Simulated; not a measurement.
Take Mg$_{2}$Sn (space group Fm-3m, No. 225; relaxed with 0.1 eV smearing) as the base.

```
Mg2Sn
1.0
    0.00000     3.40879     3.40879
    3.40879     0.00000     3.40879
    3.40879     3.40879     0.00000
Mg Sn
2 1
Direct
  0.25000   0.25000   0.25000
  0.75000   0.75000   0.75000
  0.00000   0.00000   0.00000
```

Cartesian axes are those of the cell as printed.

The values are results of PBE/PAW, no SOC, not measurements.

Now apply this change: biaxial strain +2.08 %, plane normal [111], relaxed out of plane (Cartesian); in-plane vectors clamped, the third vector and the atoms free.

Q: Predict the new ratio −ε⊥/ε∥.

A: The ratio −ε⊥/ε∥ comes out as 0.51.

No phonon test of stability was made.
